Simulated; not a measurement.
## A computed series for MgSe: response to strain

The reference is MgSe in the rock salt structure (space group Fm-3m, No. 225; a = 5.508 Å). Axes: x, y, z lie along the cube axes.

Strains are applied to the cell and any free atomic positions relax.

The values are results of DFT with PBE, PAW potentials and a 420 eV plane-wave cutoff, spin-orbit coupling left out, not measurements.

Notes on the quantities. energy relative to the base: free energy F.

| case | band gap | smallest direct gap | energy relative to the base |
|---|---|---|---|
| base | 1.77 eV | 2.40 eV | 0 meV/atom |
| tensor shear ε_xy = +1.43 % | 1.62 eV | 2.26 eV | +2.3 meV/atom |
| tensor shear ε_xy = +0.86 % | 1.68 eV | 2.32 eV | +0.8 meV/atom |
| tensor shear ε_xy = +1.14 % | 1.65 eV | 2.29 eV | +1.4 meV/atom |
| tensor shear ε_xy = +2.00 % | ___ | ___ | ___ |
| tensor shear ε_xy = +1.71 % | 1.58 eV | 2.22 eV | +3.2 meV/atom |
| tensor shear ε_xy = +0.29 % | 1.74 eV | 2.38 eV | +0.1 meV/atom |
| tensor shear ε_xy = +0.57 % | 1.72 eV | 2.35 eV | +0.4 meV/atom |

Q: Complete the table.

A: 
- tensor shear ε_xy = +2.00 %, band gap: 1.54 eV
- tensor shear ε_xy = +2.00 %, smallest direct gap: 2.19 eV
- tensor shear ε_xy = +2.00 %, energy relative to the base: +4.4 meV/atom

Whether these cells are dynamically stable was not tested.
